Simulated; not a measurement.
A (0001) superlattice of 14 layers of ZnSe and 6 of CdSe (both in the wurtzite type), in-plane lattice that of CdSe; the cell holds Zn14Se20Cd6 (ZnSe held in this type, which need not be the stable form). The layers are 44.6 Å (ZnSe) and 21.5 Å (CdSe) thick, and the averaged potential energy of an electron has a slope of -1.0 MV/cm × e in ZnSe.

These are PBE (plane waves to 420 eV, PAW) values and carry that method's errors. No spin–orbit coupling. Its k-point mesh 6×6×1, Fermi–Dirac width 0.01 eV.

What slope does periodicity ask of CdSe, and what drop builds up across ZnSe?

The potential must return over a period, so the slope in CdSe is −(-1.0) × 44.6 / 21.5 = +2.1 MV/cm × e if the steps at the two interfaces cancel; the supercell shows +2.1. The drop across ZnSe is 0.45 eV.
